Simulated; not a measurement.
# Zr₂Si (I4/mcm, No. 140, 6 atoms in the cell; start mp-1278): equilibrium volume per atom by level of theory

No measured value is used here.

```csv
level (code),value (Å³/atom)
LDA,18.43
PBE,___
PBEsol,18.85
PBE-D3(BJ),18.75
PBE-D4,19.09
```

**Question.** Some entries are withheld; supply them.

**Answer.** 
- PBE, value (Å³/atom): 19.43

LDA, PBE, PBEsol, PBE-D3(BJ), PBE-D4: the relaxation could not lower the start's symmetry, so the cell can be a saddle point above a distorted one. The program's density-functional and Hartree–Fock values are scalar-relativistic unless marked +SOC, with PAW data made under PBE.

A start named mp-… is a Materials Project structure, which need not be a measured phase.
